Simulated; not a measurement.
wurtzite CdS, (10-10) cell, strained to AlAs (held in plane at the lattice of AlAs): strain -3.68 and -2.72 % in plane, +3.47 % along the normal after relaxing.

```yaml
crystal:
  lattice:
    - [4.04208, 0.00000, 0.00000]
    - [0.00000, 6.64291, 0.00000]
    - [0.00000, 0.00000, 7.52036]
  atoms:
    - { symbol: Cd, position: [0.00000, 0.99665, 0.00002] }
    - { symbol: S, position: [0.00000, 0.37935, 0.98984] }
    - { symbol: Cd, position: [0.50000, 0.49665, 0.16664] }
    - { symbol: S, position: [0.50000, 0.87935, 0.17682] }
    - { symbol: Cd, position: [0.50000, 0.99665, 0.50002] }
    - { symbol: S, position: [0.50000, 0.37935, 0.48984] }
    - { symbol: Cd, position: [0.00000, 0.49665, 0.66664] }
    - { symbol: S, position: [0.00000, 0.87935, 0.67682] }
```

Values marked by level come from PBE (plane waves to 420 eV, PAW); HSE06 (plane waves to 420 eV, PAW). Geometries and values that name no level are of the first. Scalar-relativistic, without spin–orbit coupling; PBE gaps are too small against experiment. Its k-point mesh 8×5×4, Fermi–Dirac width 0.01 eV. HSE06 ran on meshes of its own (5×3×3); its edges and gaps are taken over the mesh and over extra points off it, mostly where PBE has its edges.

All levels ran on one geometry.

```csv
level,mesh,gap (eV),valence edge over the mean potential (eV),conduction edge (eV)
PBE,8×5×4,1.07,1.24,2.31
HSE06,5×3×3,(withheld),(withheld),(withheld)
```

Problem. Fill in the missing entries.

Solution. 
- HSE06, gap (eV): 2.09
- HSE06, valence edge over the mean potential (eV): 0.59
- HSE06, conduction edge (eV): 2.68
